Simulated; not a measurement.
Consider the energy of the reaction as written. Reaction: 2 Te (P3₁21) + 2 Sn (white tin) → cell A. The sign is products less reactants.

Cell A: a sheet of composition Sn2Te2 laid out as a (100) plane of SnTe (rock salt, Fm-3m), 4 atoms, square cell of 4.46 Å (19.9 Å²), symmetry Pmn2₁, very nearly P4/nmm, 3.2 Å thick under 16 Å of vacuum, in-plane vectors held at the crystal's; planes from bottom to top: SnTe × 2; all atoms within 0.5 Å of the crystal's sites, so no reconstruction; a model cell; spin state with PBE: run without spin, k-point mesh 7×7×1.
```yaml
crystal:
  lattice:
    - [4.46201, 0.00000, 0.00000]
    - [0.00000, 4.46201, 0.00000]
    - [0.00000, 0.00000, 19.40983]
  atoms:
    - { symbol: Sn, position: [0.01991, 0.00000, 0.56826] }
    - { symbol: Te, position: [0.51939, 0.50000, 0.58201] }
    - { symbol: Te, position: [0.01939, 0.00000, 0.41799] }
    - { symbol: Sn, position: [0.51991, 0.50000, 0.43174] }
```

Reference: Te (P3₁21), 3 atoms in the cell; metallic (partly filled levels) with PBE, k-point mesh 12×12×6 on the run's own vectors. Conventional cell: a = b = 4.3164 Å, c = 5.9666 Å, α = β = 90.00°, γ = 120.00°.

Reference: Sn (white tin, I4₁/amd), 2 atoms in the cell, k-point mesh 22×22×22 on the run's own vectors. Conventional cell: a = b = 5.8626 Å, c = 3.1683 Å, α = β = γ = 90.00°.

All numbers come from an electronic-structure code, plane waves with PAW, the program's default PAW set, cutoff 420 eV, 500 eV for r2SCAN. The structures are at rest with PBE+D3(BJ), within the held lattices; other levels are single points on them. HSE06 runs on coarser k-point meshes, mended by the PBE difference between the two meshes. Some cells are metallic or hold partly filled levels, where a hybrid on a coarse mesh is less sure. Neutral cells; Fermi-Dirac smearing of at most 0.10 eV in the solids, energies taken to zero width. The lattices are those relaxed with PBE+D3(BJ) or held as stated, so at other levels the solids can be strained, which adds to the spread. A dispersion term (D3(BJ), or D4 for r2SCAN) was computed beside these levels and is taken off wherever the name lacks it. No zero-point or thermal terms. The runs are scalar-relativistic, without spin-orbit coupling. The state moves with the level: Te (P3₁21) is free of partly filled levels with HSE06 but metallic or partly filled with PBE.

**Question.** What value does r2SCAN give?

**Answer.** -1.00 eV, for 2 Te (P3₁21) + 2 Sn (white tin) → cell A.

**Question.** What do the other levels give, and how wide is the spread?

**Answer.** 
| Method | value (eV) | less r2SCAN |
|---|---|---|
| PBE | -0.99 | 0.01 |
| PBE+D3(BJ) | -0.36 | 0.64 |
| r2SCAN+D4 | -0.74 | 0.26 |
| HSE06 | -1.12 | -0.12 |

The levels span 0.76 eV, from HSE06 (-1.12) to PBE+D3(BJ) (-0.36).
